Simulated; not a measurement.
**A constructed model of the (111) surface of fcc Al, a layer of Ti in place of the third plane (bottom of the slab: a bare face, its two planes held)**

The numbers are results of PBE (plane waves to 420 eV, PAW), not measurements.

Set-up: 6 atoms, 12.1 Å thick at the start with caps and adatoms (thin: gaps and levels are the slab's own); mesh 15x15x1; 0.1 eV smearing; dipole correction on; 2 atoms held, the rest relaxed; symmetry of the start imposed; no spin, no spin-orbit, no U. In PBE it is, or lies within 0.01 eV a 1x1 cell of, the lowest of the 2 structures of its composition computed so far; larger cells were not tried.

| Quantity | Value |
|---|---|
| work function of the top face | 4.09 eV |
| energy released by relaxation (from a guessed start with the planes next to Ti set too far apart; not a property of the surface) | 0.26 eV |
| cost | roughly 90 core-seconds |
